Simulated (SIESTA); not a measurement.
SIESTA run on Cd (P-3m1, 2 atoms in the cell): self-consistent single point.

Method of the run: SIESTA 5.4.2 with GGA PBE, numerical atomic orbitals DZP, PseudoDojo PBE standard norm-conserving potentials (rewritten from UPF to PSML).

```
CELL_PARAMETERS angstrom
      1.48553    -2.57301     0.00000
      1.48553     2.57301     0.00000
      0.00000     0.00000     5.60314
ATOMIC_POSITIONS crystal
  Cd 0.33333 0.66667 0.25892
  Cd 0.66667 0.33333 0.75000
```

Reference input (self-consistent single point, DFT, GGA PBE, numerical atomic orbitals DZP, PseudoDojo PBE standard norm-conserving potentials (rewritten from UPF to PSML)): XC.functional = GGA; XC.authors = PBE; potentials = PseudoDojo PBE standard; PAO.BasisSize = DZP; PAO.EnergyShift = 0.01 Ry; MeshCutoff = 350 Ry; kgrid.MonkhorstPack = 11 11 5; OccupationFunction = MP; OccupationMPOrder = 0; ElectronicTemperature = 1160.45 K; MaxSCFIterations = 150; SCF.Mixer.Method = Broyden. This run's input differs from it in these lines:

```diff
@@ -27,5 +27,5 @@
 %block kgrid.MonkhorstPack
-   11   0   0  0.0
-    0  11   0  0.0
-    0   0   5  0.0
+   18   0   0  0.0
+    0  18   0  0.0
+    0   0   8  0.0
 %endblock kgrid.MonkhorstPack
@@ -33,3 +33,3 @@
 OccupationMPOrder            0
-ElectronicTemperature        1160.45 K
+ElectronicTemperature        3481.36 K
```

Output, abridged:

```
        iscf     Eharris(eV)        E_KS(eV)     FreeEng(eV)     dDmax    Ef(eV) dHmax(eV)
   scf:    1    -9525.204862    -9535.567359    -9535.584993  0.513794 -0.745636  9.425510
   scf:    2    -9540.701173    -9538.448734    -9538.467473  0.259251 -1.113216  4.132492
   scf:    3    -9539.428587    -9539.094088    -9539.114249  0.190047 -1.390921  0.218174
   scf:    4    -9539.094505    -9539.095238    -9539.115460  0.017178 -1.441583  0.101773
   scf:    5    -9539.091664    -9539.094527    -9539.114484  0.012860 -1.466578  0.214123
   scf:    6    -9539.097015    -9539.096147    -9539.116175  0.009663 -1.483623  0.016020
   scf:    7    -9539.096148    -9539.096150    -9539.116185  0.000733 -1.484472  0.000401
   scf:    8    -9539.096150    -9539.096150    -9539.116185  0.000024 -1.484489  0.000114
   scf:    9    -9539.096150    -9539.096150    -9539.116185  0.000006 -1.484490  0.000095
SCF Convergence by DM+H criterion
max |DM_out - DM_in|         :     0.0000062339
max |H_out - H_in|      (eV) :     0.0000946726
SCF cycle converged after 9 iterations

Using DM_out to compute the final energy and forces

siesta: E_KS(eV) =            -9539.0961

siesta: E_KS - E_eggbox =     -9539.0961

siesta: Atomic forces (eV/Ang):
     1    0.000000    0.000019   -0.086422
     2   -0.000000   -0.000018    0.087670
   Tot    0.000000    0.000001    0.001248
   Max    0.087670
   Res    0.050257    sqrt( Sum f_i^2 / 3N )
   Max    0.087670    constrained

Stress tensor Voigt[x,y,z,yz,xz,xy] (kbar):       30.78       30.52       70.10        0.00       -0.00        0.00
(Free)E + p*V (eV/cell)    -9540.2872
Target enthalpy (eV/cell)    -9539.1162

siesta: Program's energy decomposition (eV):
siesta: FreeEng =     -9539.116185

   [... lines left out ...]
siesta:     0.019212    0.000000    0.000000
siesta:     0.000000    0.019052    0.000000
siesta:    -0.000000    0.000000    0.043752

siesta: Cell volume =         42.833630 Ang**3

siesta: Pressure (static):
siesta:                Solid            Molecule  Units
siesta:          -0.00029775         -0.00031806  Ry/Bohr**3
siesta:          -0.02733845         -0.02920261  eV/Ang**3
siesta:         -43.80103187        -46.78773644  kBar
```

The run converged in 9 iterations. Against the reference run the free energy falls by 17.2 meV/atom, the pressure stays near -4.38 GPa while the zz stress (positive for compression) goes from -8.53 to -7.01 GPa and the largest force hardly changes (0.089 to 0.088 eV/Å).

The starting cell has typed, rounded lattice constants, without a prior relaxation at this level. Its lattice was rescaled by up to half a per cent. One atom was moved a little off its site on purpose. Values carry the incompleteness of an atom-centred basis. With a pressure of about -4 GPa the cell is away from its equilibrium volume at this level.

Cost on one core of a shared machine: roughly 40 s.
